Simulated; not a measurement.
What pressure 9 GPa does to La2O3

The parent structure is La2O3 (space group P-3m1, No. 164; a = 3.9352 Å, c = 6.1257 Å).

The change: cell and atoms relaxed at a pressure of 9 GPa.

All numbers come from r2SCAN (plane waves to 500 eV, PAW, spin-orbit coupling left out), earlier PAW set. k-mesh 10×10×6 (Γ-centred); smearing 0.05 eV (Fermi–Dirac).

```tsv
quantity	base	changed	shift
volume per atom	16.43 Å³	15.34 Å³	-1.09 Å³
c/a ratio	1.557	1.501	-0.0554
shortest interatomic distance	2.366 Å	2.336 Å	-0.0295 Å
enthalpy H = E + PV relative to the base's energy	–	+0.89 eV/atom	–
band gap	4.23 eV	4.21 eV	-0.02 eV
gap character	indirect, L → K	indirect, L → K	–
mean gap deformation potential ΔEg/Δln V	–	+0.3 eV	–
width of the top valence band	0.38 eV	0.47 eV	+0.082 eV
electron mass (principal values)	1.3 mₑ (at K)	1.2 mₑ (at K)	–
```

Final structure:

```
CELL_PARAMETERS angstrom
      3.89271     0.00000     0.00000
     -1.94635     3.37118     0.00000
      0.00000     0.00000     5.84378
ATOMIC_POSITIONS crystal
  La 0.33333 0.66667 0.24054
  La 0.66667 0.33333 0.75946
  O  0.00000 0.00000 0.00000
  O  0.33333 0.66667 0.65017
  O  0.66667 0.33333 0.34983
```

Cost of the whole job for the changed cell (relaxation, final SCF and bands): roughly 3 core-minutes.

Load acts through the strain it causes; cell and atoms are relaxed under it. Effective masses come from finite differences of ±0.01 Å⁻¹. One number stands for values within 4 % of each other. No phonon test of stability was made. No other phases were tried under pressure.

The program is an electronic-structure code.
